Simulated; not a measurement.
**CuAu: pressure 30 GPa**

Base system: CuAu (space group P4/mmm, No. 123; a = 2.861 Å, c = 3.552 Å).

Perturbation: a hydrostatic pressure of 30 GPa.

Method: r2SCAN/PAW, no spin-orbit coupling. Γ-centred 16×16×13 mesh, Fermi–Dirac width 0.05 eV.

The volume per atom shrinks by 1.81 Å³ to 12.72 Å³ and the density increases by 2.12 g/cm³ (14.88 g/cm³ → 17.00 g/cm³). The lattice parameter a falls by 0.101 Å, from 2.861 Å to 2.760 Å and the c/a ratio decreases by 0.0315 (1.242 → 1.210). The enthalpy H = E + PV relative to the base's energy is +2.53 eV/atom and the band gap is still zero.

Cost of the whole job for the changed cell (relaxation, final SCF and bands): very roughly 4 core-minutes.

Load acts through the strain it causes; cell and atoms are relaxed under it. No phonon test of stability was made. No other phases were tried under pressure. The final runs are not spin-polarised.
